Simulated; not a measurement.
# Do energy and pressure agree? Two volumes of CsPbBr3 (P4mm, 5 atoms in the cell)

```yaml
crystal:
  lattice:
    - [5.84065, 0.00000, 0.00000]
    - [0.00000, 5.84065, 0.00000]
    - [0.00000, 0.00000, 5.84065]
  atoms:
    - { symbol: Cs, position: [0.00000, 0.00000, 0.00856] }
    - { symbol: Pb, position: [0.50000, 0.50000, 0.50000] }
    - { symbol: Br, position: [0.50000, 0.00000, 0.50000] }
    - { symbol: Br, position: [0.00000, 0.50000, 0.50000] }
    - { symbol: Br, position: [0.50000, 0.50000, 0.00000] }
```

Computed with LDA (PW92), default PAW files made with PBE (plane waves).

Settings: basis.ecutwfc = 1010 eV; kpoints.mp_grid.grid = 3 3 3; hamiltonian.xc = lda; hamiltonian.pseudopotentials = {kind: paw} (the program's default PAW files); scf.occupations.method = fermi_dirac; scf.occupations.width = 0.01 eV. This cutoff ends a ladder whose last two steps agree within 1 meV/atom.

The second cell is the first with its lattice scaled by 0.98, at the same fractional positions.

The starting cell has typed, rounded lattice constants, without a prior relaxation at this level. Its lattice was rescaled by up to half a per cent. It is the cubic perovskite, the high-temperature phase (the stable one at room temperature is orthorhombic, with tilted octahedra), with the Cs atom moved a little off its site on purpose, which is why the space group is P4mm. The program's pressure includes its estimate of the finite-basis (Pulay) stress.

| cell | volume (Å³/atom) | pressure (GPa) | F less the first cell's (meV/atom) |
|---|---|---|---|
| first | 39.8486 | -1.19 | 0.00 |
| second | 37.5052 | 0.22 | ? |

Question: Estimate the energy of the second cell from the pressures, and the bulk modulus between the two volumes.

Answer: With P = −dF/dV, the trapezoid gives ΔF ≈ −(P₁ + P₂)/2 · ΔV = −(-0.485 GPa) · (-2.3434 Å³) = -7.09 meV/atom (1 eV/Å³ = 160.22 GPa). The modulus at fixed fractional positions is B = −ΔP/Δln V = 23 GPa, a mean over the interval. P(V) is curved, so the trapezoid lies high by about |ΔV|³·B·(1 + B′)/(12·V̄²) = 0.52 meV/atom for an assumed B′ = 4, which leaves -7.61 meV/atom. The runs gave -7.74 meV/atom, a miss of 0.13 meV/atom. Cases were kept where this miss is small, so the page shows the method and is no test of it.

Left out of this page: 15 runs of the series outside the window shown, repeating another row's setting, or not comparable.

Keys are those of the program.
